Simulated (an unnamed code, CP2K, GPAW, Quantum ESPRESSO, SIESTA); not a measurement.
# One structure in several programs: Br (Cmce, 4 atoms in the cell)

Relaxation of cell and atoms.

```xyz
4
Lattice="2.2888 -3.4077 0.0000 2.2888 3.4077 0.0000 0.0000 0.0000 8.9101" Properties=species:S:1:pos:R:3 pbc="T T T"
Br     3.9414     0.0000     7.9211
Br     2.9251     0.0000     3.4660
Br     1.6525     0.0000     5.4441
Br     0.6363     0.0000     0.9890
```

Shared settings, as the unnamed code writes them: kpoints.mp_grid.grid = 5 5 2; scf.occupations.method = fermi_dirac; scf.occupations.width = 0.02 eV. Potentials and cutoffs stand in the table.

```
code                                                                                                                                model  final volume (Å³/atom)  gap on the mesh (eV)       cutoff
----------------  -----------------------------------------------------------------------------------------------------------------------  ----------------------  --------------------  -----------
unnamed                                                                                                            PBE, default PAW files                   40.29                 1.362      default
Quantum ESPRESSO                                                          PBE, PseudoDojo standard norm-conserving (PBE) pseudopotentials                   37.78                 1.334        50 Ry
CP2K                                                              PBE, GPW, DZVP-MOLOPT-SR-GTH basis, GTH-PBE potentials (GTH_POTENTIALS)                   39.86                 1.127  grid 400 Ry
GPAW                                                                                         PBE, GPAW PAW datasets PBE (gpaw-data 1.0.1)                   40.24                 1.335       550 eV
SIESTA            GGA PBE, numerical atomic orbitals DZP, PseudoDojo PBE standard norm-conserving potentials (rewritten from UPF to PSML)                   31.33                 1.094  grid 350 Ry
```

Gaps are read on the mesh.

The spread over the programs that give each value: final volume within 8.96 Å³/atom; gap on the mesh within 0.268 eV.

CP2K and SIESTA use small atom-centred bases, whose incompleteness enters pressures, forces and empty levels differently from a plane-wave cutoff. The programs treat the finite-basis stress differently while the cell relaxes: the unnamed code adds an estimate of it. Quantum ESPRESSO's final cell still has a pressure of 0.06 GPa, with 0.14 GPa along the soft axis on which the molecular layers stack, so its volume is not fully relaxed and would grow further.

No dispersion correction was used. PBE alone binds the Br₂ molecules to each other only weakly, so the volume is very sensitive to small errors in the stress, and these volumes are no guide to that of real solid bromine.

The starting cell has typed, rounded lattice constants, without a prior relaxation at this level. Its lattice was rescaled by a random factor within 2.5 % of one.

Keys are those of the unnamed code.
